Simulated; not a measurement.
Response to strain in C

The reference is C in the graphite type structure (space group P6_3/mmc, No. 194; a = 2.4650 Å, c = 6.7305 Å; layered, stacked along the Cartesian z axis). Axes: x lies along a and z along c of the hexagonal cell.

Strains are applied to the cell and any free atomic positions relax; under biaxial strain the out-of-plane vector relaxes too.

Method: PBE-D3(BJ) (PAW; 420 eV plane waves; no spin-orbit coupling).

Base values:

- Pressure: 0.0 GPa

Notes on the quantities. pressure: mean of the normal stresses, counted positive in compression.

Problem. The aim is a pressure between -4.1 GPa and -3.0 GPa. Which of these changes reaches it?
A) strain tensor (xx, yy, zz, yz, xz, xy) = (+0.95, −0.08, −0.92, +0.24, +1.36, −0.02) %
B) isotropic strain −1.35 %
C) biaxial strain +4.74 %, plane normal [001]
D) isotropic strain −2.67 %

Solution. A, strain tensor (xx, yy, zz, yz, xz, xy) = (+0.95, −0.08, −0.92, +0.24, +1.36, −0.02) %. It gives -3.7 GPa; biaxial strain +4.74 %, plane normal [001] gives -31.7 GPa; isotropic strain −1.35 % gives 13.0 GPa; isotropic strain −2.67 % gives 28.0 GPa. Changes not listed may reach it too

A case with no gap was solved on a k-mesh chosen for an insulator, which is coarse for it. Stability against distortions to lower symmetry was not tested. Competing phases were not computed, and the real material may leave this structure well within this range.
